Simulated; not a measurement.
Y on the Si site in beta Si3N4: one set of geometries, relaxed with PBE, evaluated (PAW, plane waves to 420 eV, 500 eV under r2SCAN) with PBE, r2SCAN.

Details: 84-site cell; 2×2×2 shifted k-points; start: the Si(1,4-fold) site; charged states image-corrected; finite-size errors of tenths of an eV; flagged in the runs: a doubtful potential alignment, a host whose relaxation on this sampling wasn't shown to rest, a strain field that reaches the edge of the cell.

```tsv
quantity	PBE	r2SCAN
host gap (eV)	4.25	4.90
ε(0/−1) above the VBM (eV)	0.13	0.17
neutral formation energy against silicon, hcp Y (eV)	3.74	3.59
largest moment on one atom at charge 0 (μB)	0.07	0.08
```

PBE narrows the gap by 0.65 eV against r2SCAN, the highest level run, and puts the one level, ε(0/−1), a few hundredths of an eV closer to the valence-band maximum. Both values lie within the finite-size error, so they don't settle how shallow the acceptor is. The neutral cell's moment of 1 μB is spread over many atoms in both functionals.

The program is a quantum-chemistry and plane-wave code.
